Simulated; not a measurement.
Start from BaS in the rock salt structure (space group Fm-3m, No. 225; a = 6.4288 Å). Axes: x, y, z lie along the cube axes.

Method: PBE (plane waves to 420 eV, PAW, no spin-orbit coupling).

The change: uniaxial strain ε_zz = −2.50 %, all other strain components held at zero, atoms relaxed at fixed cell.

Task: What happens to the energy relative to the base?

Result: The energy rises by 6.5 meV/atom.

Task: What does the calculation give for the hole mass after the change?

Result: The hole mass is 0.22 mₑ along z, 2.9 mₑ across (at Γ).

The levels and masses belong to the bands next to the band gap. Masses are band curvatures over ±0.01 Å⁻¹ around the edge. Stability against distortions was not tested.

The program is a quantum-chemistry and plane-wave code.
